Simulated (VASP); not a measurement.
# KMgF3: energy against strain

KMgF3 (cubic perovskite, Pm-3m, 12.659 Å³/atom and stress up to 0.13 GPa in the relaxed cell, cube axes along x, y and z) under an equal strain ε along x and y, with z held. PBEsol in VASP (plane waves, PAW), 600 eV, 8×8×8 Γ-centred mesh, Gaussian smearing 0.05 eV; ions are relaxed, or left where forces stay under 0.02 eV/Å, within the symmetry of each cell.

Here s stands for strain and y for E less E0.

```csv
strain (%),E less E0 (meV/atom)
-3.00,?
-1.50,4.13
-1.00,1.97
-0.50,0.60
0.00,0.00
0.50,0.12
1.00,0.93
1.50,2.38
```

The 7 complete rows are fitted with a parabola, y against s. Least squares gives y = 0.000 - 0.5579·s + 1.4471·s². The linear term is mostly no property of the crystal: the cell at zero strain is slightly smaller than the one of least energy at this cutoff, as the computed stress leaves out the change of the plane-wave basis with the cell (Pulay stress). Residuals (row less fit): 0.037, -0.035, -0.041, 0.000, 0.037, 0.041, -0.039; standard error 0.047 (degrees of freedom: 4). Twice the quadratic coefficient over the volume, 2 × 1.4471 meV × 10⁴ × 0.1602 / 12.659 Å³, is the elastic constants 2(C11 + C12) = 366 ± 5 GPa (± standard error of the fit, which holds the terms cut off).

Task: Estimate the missing y (s = -3.00); what did the run itself give?

Result: y = 0.000 - 0.5579 × (-3.0) + 1.4471 × (-3.0)² = 14.698 meV/atom. The calculation gives 15.89 meV/atom, 1.192 meV/atom above the prediction (7.5 % of the range of y in the table). The row lies outside the fitted rows, so this is an extrapolation. From the scatter of the fitted rows alone, a prediction at this place has a standard error of 0.180 meV/atom, so the miss is 6.6 times that.

A polynomial of degree 3 through the 12 other runs of the series gives 15.83 there, so most of the miss is curvature that the fit leaves out. The primitive cell can neither tilt nor turn polar against its symmetry, as such crystals can under strain. Rows are the converged runs of the series near zero and its far end, less any whose ions stayed unrelaxed beside relaxed ones; series whose fitted rows scatter by over a few per cent of the range, as at a crossing or softening among them, aren't shown in this form. Most that stay on the fit to the last digits aren't either.
